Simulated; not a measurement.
Functionals compared on H on the 1x1 (0001) surface of hexagonal La2O3 (cut with top plane O), one in a 2x2 cell, started at the site 'top O', in the program (plane waves, PAW). The structure was relaxed with PBE; the other rows are single points on it, each with its references at the same level. Cutoff 420 eV (500 eV for r2SCAN). The points keep PBE's geometry, so the relaxation of a polaron and the settling of charge on one site are left out.

Host crystal: hexagonal La2O3, with a band gap (PBE, scalar-relativistic without spin-orbit coupling).

Slab: 41 atoms, 10.5 Å thick at the start under the adsorbate (thin: gaps and levels are the slab's own); k 3x3x1, smearing 0.01 eV, dipole-corrected; 20 atoms held, the rest relaxed; held to the start's symmetry, so lower structures may exist; spin-polarised, ending with about 0.8 μB a cell; orders that need a larger cell were not tried, no spin-orbit, no U, no dispersion correction. At the end it is bonded to O. In PBE it is, or lies within 0.03 eV of, the lowest of the starts that converged. These notes are the PBE run's. RPBE: The program's check for a lower electronic state was not made. r2SCAN: The program's check for a lower electronic state was not made. Adsorption energies are against ½ H2(g). A negative adsorption energy means that the adsorbate is more stable on the surface than in its reference.

The electron given up by H sits in partly filled, overlapping bands in all three functionals (hence the fractional moment), so the slab is metallic. The gaps listed are only the spacing between filled and empty levels on the coarse 3x3x1 mesh, not true band gaps, and the highest filled level depends on that mesh too. A dash marks a value that is undefined for that row or was read on another mesh.

| functional | adsorption energy (eV) | gap of the slab on its k-mesh (eV) | highest filled level below the top vacuum level (eV) | rough cost of the single point |
|---|---|---|---|---|
| PBE | 1.51 | 0.09 | 1.65 | – |
| RPBE | 1.61 | – | – | roughly 15 core-minutes |
| r2SCAN | 1.69 | 0.13 | 1.54 | around 24 core-minutes (rough) |

The program is an electronic-structure code.
